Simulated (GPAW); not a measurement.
## Several settings converged on a (111) slab of BaF2 (cut from a parent of space group no. 225; 6 atoms in the cell)

```
CELL_PARAMETERS angstrom
      4.37091     0.00000     0.00000
      2.18546     3.78532     0.00000
      0.00000     0.00000    19.35318
ATOMIC_POSITIONS crystal
  Ba 0.00000 0.00000 0.40780
  Ba 0.33333 0.33333 0.59220
  F  0.66667 0.66667 0.36170
  F  0.33333 0.33333 0.45390
  F  0.00000 0.00000 0.54610
  F  0.66667 0.66667 0.63830
```

Base method: PBE, GPAW PAW datasets PBE (gpaw-data 1.0.1) (plane waves; GPAW 25.7.0).

Base settings: mode = pw; ecut = 950 eV; xc = PBE; kpts = 3 3 1; mesh shift (steps) = 0 0 0; occupations.name = fermi-dirac; occupations.width = 0.01 eV; nbands = -12; convergence.forces = 0.001 eV/Å; symmetry.symmorphic = false.

The count of work is k-points × plane waves × bands × iterations; it is no time. 

**The vacuum**

Moved along: nbands, convergence.bands.

The mesh stays at the base's, so the ladder's end is converged at best in this setting alone.

Only quantities that move along the ladder and can be compared are tabulated.

| vacuum between outermost atoms (Å) | free energy less the last step's (meV/atom) | largest difference of a force vector from the last step's (eV/Å) | count of work / last |
|---|---|---|---|
| 3.0 | 18.61 | 0.169 | 0.24 |
| 5.0 | 0.68 | 0.003 | 0.30 |
| 7.0 | 0.05 | 0.001 | 0.36 |
| 14.0 | 0.06 | 0.007 | 0.61 |
| 30.0 | 0.00 | 0.000 | 1.0 |

Smallest vacuum between outermost atoms (Å) that holds the forces within 0.02 eV/Å of the last step, with all finer ones: 5.0, at 0.30 of the last step's count of work; the step before is off by 0.17 eV/Å.

Smallest vacuum between outermost atoms (Å) that holds the free energy within 1 meV/atom of the last step, with all finer ones: 5.0, at 0.30 of the last step's count of work; the step before is off by 19 meV/atom.

**The k-point mesh**

Moved along: nbands, convergence.bands.

Only quantities that move along the ladder and can be compared are tabulated.

```csv
kpts,free energy less the last step's (meV/atom),largest difference of a force vector from the last step's (eV/Å),count of work / last
2 2 1,10.96,0.055,0.16
3 3 1,0.21,0.004,0.22
5 5 1,0.03,0.000,0.35
8 8 1,-0.02,0.000,0.67
10 10 1,0.00,0.000,1.0
```

Coarsest kpts that holds the free energy within 0.5 meV/atom of the last step, with all finer ones: 3 3 1, at 0.22 of the last step's count of work; the step before is off by 11 meV/atom.

Coarsest kpts that holds the forces within 0.02 eV/Å of the last step, with all finer ones: 3 3 1, at 0.22 of the last step's count of work; the step before is off by 0.055 eV/Å.

**The plane-wave cutoff**

Moved along: nbands, convergence.bands.

The mesh stays at the base's, so the ladder's end is converged at best in this setting alone.

Only quantities that move along the ladder and can be compared are tabulated.

| ecut | free energy less the last step's (meV/atom) | largest difference of a force vector from the last step's (eV/Å) | count of work / last |
|---|---|---|---|
| 475 eV | 203.76 | 0.047 | 0.11 |
| 665 eV | 87.14 | 0.002 | 0.21 |
| 950 eV | 27.95 | 0.004 | 0.36 |
| 1140 eV | 6.62 | 0.002 | 0.42 |
| 1900 eV | 0.00 | 0.000 | 1.0 |

Coarsest ecut that holds the forces within 0.02 eV/Å of the last step, with all finer ones: 665 eV, at 0.21 of the last step's count of work; the step before is off by 0.047 eV/Å.

Coarsest ecut that holds the free energy within 5 meV/atom: not settled: the last two steps still differ by 6.6 meV/atom, over half the tolerance, so the ladder does not show it.

On the base run: the starting cell has typed, rounded lattice constants, without a prior relaxation at this level. The slab is cut from that crystal, and its faces are unrelaxed. Its lattice was rescaled by up to half a per cent. Spin polarisation is off, which suits this stoichiometric, closed-shell ionic slab.
